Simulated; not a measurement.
Base system: Ni in the fcc (Cu type) structure (space group Fm-3m, No. 225; a = 3.478 Å; ferromagnetic).

Structures relaxed with the program, r2SCAN, PAW, cutoff 500 eV, without spin-orbit coupling.

Base:

Simulated powder pattern, Cu Kα1, λ = 1.54056 Å (kinematic, ideal powder, no thermal factors, no anomalous dispersion; the 10 strongest lines at most, above 2 %, up to 2θ = 90°):

```
2θ (°)  I/Imax (%)    hkl
------  ----------  -----
45.11          100  (111)
52.58           46  (200)
77.57           26  (220)
```

Now apply this change: full substitution Ni → Cu; the structure is relaxed again.

**Question.** Predict the new powder pattern.

**Answer.** 
Simulated powder pattern, Cu Kα1, λ = 1.54056 Å (kinematic, ideal powder, no thermal factors, no anomalous dispersion; the 10 strongest lines at most, above 2 %, up to 2θ = 90°):

```csv
2θ (°),d (Å),I/Imax (%),hkl
43.80,2.065,100,(111)
51.03,1.788,47,(200)
75.05,1.265,26,(220)
```

The indices refer to each structure's own conventional cell; one index is shown for lines that coincide.

Ni was run ferromagnetic and Cu non-magnetic, as the real metals are. Stability against distortions was not tested. Spin-polarised in the final run: base; the other runs are not.
